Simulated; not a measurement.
# NiTe₂ (P-3m1, No. 164, 3 atoms in the cell; start mp-2578): properties by level of theory

```tsv
level (code)	lattice parameter a (Å)	c axis length (Å)
LDA	[?]	5.096
PBE-D3(BJ)	3.845	[?]
r²SCAN+rVV10	[?]	5.278
```

What belongs in the gaps?


- LDA, lattice parameter a (Å): 3.802
- PBE-D3(BJ), c axis length (Å): 5.108
- r²SCAN+rVV10, lattice parameter a (Å): 3.851

Caveats: the relaxation could not lower the start's symmetry, so the cell can be a saddle point above a distorted one (LDA, PBE-D3(BJ), r²SCAN+rVV10). The program's density-functional and Hartree–Fock values are scalar-relativistic unless marked +SOC, with PAW data made under PBE.

The crystal itself was run without spin with LDA, PBE-D3(BJ), r²SCAN+rVV10; a magnetic state was not tried in these runs.

The computed numbers hold no vibrational or temperature effects.

A start named mp-… is a Materials Project structure, which need not be a measured phase.
